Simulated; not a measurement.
Input for (SnTe)6/(NaI)6 rock salt (001) superlattice on SnTe:

Input:
```yaml
crystal:
  lattice:
    - [4.5325545, 0.0, 0.0]
    - [0.0, 4.5325545, 0.0]
    - [0.0, 0.0, 39.370171058]
  atoms:
    - { symbol: Sn, position: [0.0, 0.0, 0.004885178] }
    - { symbol: Te, position: [0.5, 0.5, 0.001079835] }
    - { symbol: Sn, position: [0.5, 0.5, 0.079325772] }
    - { symbol: Te, position: [0.0, 0.0, 0.082099949] }
    - { symbol: Sn, position: [0.0, 0.0, 0.166980439] }
    - { symbol: Te, position: [0.5, 0.5, 0.164335007] }
    - { symbol: Sn, position: [0.5, 0.5, 0.243159845] }
    - { symbol: Te, position: [0.0, 0.0, 0.245805276] }
    - { symbol: Sn, position: [0.0, 0.0, 0.330814512] }
    - { symbol: Te, position: [0.5, 0.5, 0.328040334] }
    - { symbol: Sn, position: [0.5, 0.5, 0.405255105] }
    - { symbol: Te, position: [0.0, 0.0, 0.409060448] }
    - { symbol: Na, position: [0.0, 0.0, 0.495441453] }
    - { symbol: I, position: [0.5, 0.5, 0.49563998] }
    - { symbol: Na, position: [0.5, 0.5, 0.579532479] }
    - { symbol: I, position: [0.0, 0.0, 0.579333498] }
    - { symbol: Na, position: [0.0, 0.0, 0.663103928] }
    - { symbol: I, position: [0.5, 0.5, 0.663216716] }
    - { symbol: Na, position: [0.5, 0.5, 0.747036355] }
    - { symbol: I, position: [0.0, 0.0, 0.746923567] }
    - { symbol: Na, position: [0.0, 0.0, 0.830607804] }
    - { symbol: I, position: [0.5, 0.5, 0.830806786] }
    - { symbol: Na, position: [0.5, 0.5, 0.91469883] }
    - { symbol: I, position: [0.0, 0.0, 0.914500304] }
basis:
  ecutwfc: 500
  ecutrho_ratio: 4
  xc_grid: 4
kpoints:
  mp_grid: { grid: [7, 7, 1] }
hamiltonian:
  xc: r2scan
  dispersion: none
  pseudopotentials: { kind: paw }
scf:
  n_extra_bands: 23
  occupations: { method: fermi_dirac, width: 0.01 }
  convergence: { dr2_threshold: 0.000000001 }
output:
  eigenstates:
    kpoints:
      - [0, 0, 0]
      - [0, 0, 0.5]
      - [0.5, 0.5, 0]
      - [0.5, 0, 0]
      - [0, 0.5, 0]
    e_range: [-4, 6]
    localisation: true
  eigenvalues: true
```

Calculation: r2SCAN (plane waves to 500 eV, PAW). No spin–orbit coupling. Its k-point mesh 7×7×1, Fermi–Dirac width 0.01 eV.

Problem. What does the end of the output print (band table and long remarks left out, numbers rounded to eight decimals)?

Solution. 
```
SCF converged after 11 iterations
Free energy (F): -132321.266868 eV
Harris-Foulkes:  -132321.266868 eV  (|F-HF|=5.82e-11)
Internal energy: -132321.266868 eV  (E = F + TS)
E sigma→0 (E₀):  -132321.266868 eV
Fermi energy:    7.002390 eV
--- Per-component energies (eV) ---
  E_band       = -6297.388007
  E_kinetic    = 4044.075186
  E_local      = -39988.846223  (includes V_loc(G=0)·N_el)
  E_nonlocal   = -1907.169722
  E_hartree    = 20626.621445
  E_xc         = -3889.774809
  E_vxc        = -2469.772430  (∫ρ·V_xc dr)
  E_paw        = -83695.974390  (= ΣΔE_a)
  E_vpaw       = -7388.619773  (= ΣTr[D̂ρ^β])
  E_aug_tail   = -0.000406  (compensation charges beyond the density's cutoff)
  E_vtau       = 159.702915  (kinetic-family band-sum trace: ∫τ·v_τ [+ j·A + Jᵃ·Aᵃ] dr)
  E_ewald      = -27516.599716
  E_core_change = 6.401766  (= ΣΔE_core)
  E_smearing   = 0.000000  (= −TS)
  E_closure    = 0.000000  (closes the sum)
  Σ components = -132321.266868   (vs F -132321.266868, Δ=0.00e0)
```

Cost: around 4 core-minutes (rough).
